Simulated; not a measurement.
A 97-atom cell of C interstitial in monoclinic HfO2, charge 0, off equilibrium (a step of a relaxation). The numbers are results of PBE, PAW (plane waves to 420 eV), not measurements. 2×2×2 shifted k-points, no spin polarisation. The relaxation began from host sites, with small random moves. Other starts of this defect can end lower.

```
97
Lattice="10.323 0.000 0.003 0.000 10.424 0.000 -1.800 0.000 10.552" Properties=species:S:1:pos:R:3 pbc="T T T"
Hf     1.229     0.205     1.080
Hf     0.823     2.401     3.743
Hf     3.460     2.817     1.558
Hf     3.034     5.015     4.215
O     -0.412     0.895     4.465
O      0.014     1.734     1.868
O      1.448     3.884     5.169
O      1.921     4.025     2.674
O      2.342     1.264     2.754
O      2.842     1.327     0.107
O      4.209     3.501     3.436
O      4.660     4.318     0.787
Hf     0.335     0.233     6.379
Hf    -0.149     2.391     9.051
Hf     2.568     2.820     6.820
Hf     2.155     5.010     9.429
O     -1.334     0.807     9.729
O     -0.885     1.709     7.102
O      0.566     3.924    10.344
O      0.981     3.942     7.796
O      1.480     1.265     8.032
O      1.938     1.336     5.391
O      3.341     3.503     8.712
O      3.781     4.315     6.094
Hf     1.271     5.402     1.151
Hf     0.785     7.591     3.740
Hf     3.470     8.030     1.533
Hf     3.024    10.188     4.186
O     -0.414     6.108     4.480
O      0.029     6.909     1.842
O      1.436     9.089     5.150
O      1.888     9.167     2.510
O      2.391     6.494     2.787
O      2.838     6.548     0.111
O      4.229     8.713     3.437
O      4.672     9.531     0.802
Hf     0.340     5.432     6.375
Hf    -0.109     7.582     9.026
Hf     2.582     8.041     6.822
Hf     2.109    10.208     9.453
O     -1.331     6.106     9.788
O     -0.869     6.916     7.123
O      0.543     9.073    10.430
O      0.990     9.153     7.789
O      1.475     6.480     8.030
O      1.919     6.567     5.410
O      3.331     8.713     8.725
O      3.781     9.529     6.077
Hf     6.386     0.217     1.097
Hf     5.940     2.386     3.754
Hf     8.555     2.798     1.556
Hf     8.188     4.985     4.184
O      4.739     0.898     4.476
O      5.169     1.713     1.847
O      6.595     3.872     5.154
O      7.023     3.950     2.521
O      7.529     1.265     2.770
O      7.987     1.331     0.135
O      9.376     3.513     3.420
O      9.893     4.274     0.801
Hf     5.495     0.229     6.379
Hf     5.057     2.393     9.024
Hf     7.740     2.814     6.812
Hf     7.285     5.008     9.401
O      3.859     0.894     9.760
O      4.297     1.715     7.115
O      5.721     3.877    10.441
O      6.147     3.950     7.783
O      6.627     1.260     8.034
O      7.076     1.341     5.396
O      8.456     3.523     8.700
O      8.934     4.323     6.080
Hf     6.387     5.432     1.100
Hf     5.950     7.600     3.738
Hf     8.638     8.033     1.541
Hf     8.191    10.194     4.188
O      4.760     6.113     4.483
O      5.195     6.926     1.838
O      6.601     9.085     5.156
O      7.052     9.164     2.519
O      7.533     6.475     2.760
O      7.988     6.545     0.124
O      9.395     8.714     3.436
O      9.835     9.538     0.815
Hf     5.494     5.433     6.374
Hf     5.045     7.605     9.019
Hf     7.741     8.043     6.819
Hf     7.288    10.195     9.439
O      3.865     6.105     9.750
O      4.297     6.929     7.122
O      5.700     9.089    10.444
O      6.149     9.153     7.794
O      6.636     6.479     8.029
O      7.086     6.554     5.405
O      8.493     8.702     8.718
O      8.943     9.528     6.074
C      0.837     3.005     0.622
```

### Question
Which atoms (counted from 1) feel the largest forces, and how much energy is released by the end of this relaxation?

### Answer

```json
[
 {"atom": "O60", "Fx": "0.19", "Fy": "-1.35", "Fz": "-0.25", "size (eV/Å)": "1.39"},
 {"atom": "O19", "Fx": "1.00", "Fy": "0.94", "Fz": "-0.17", "size (eV/Å)": "1.39"},
 {"atom": "Hf25", "Fx": "0.92", "Fy": "0.31", "Fz": "0.04", "size (eV/Å)": "0.97"},
 {"atom": "O6", "Fx": "-0.76", "Fy": "-0.02", "Fz": "-0.55", "size (eV/Å)": "0.94"},
 {"atom": "C97", "Fx": "-0.30", "Fy": "0.52", "Fz": "0.59", "size (eV/Å)": "0.84"},
 {"atom": "Hf3", "Fx": "-0.70", "Fy": "0.42", "Fz": "-0.04", "size (eV/Å)": "0.81"}
]
```
Relaxation lowers the energy by 1.45 eV.
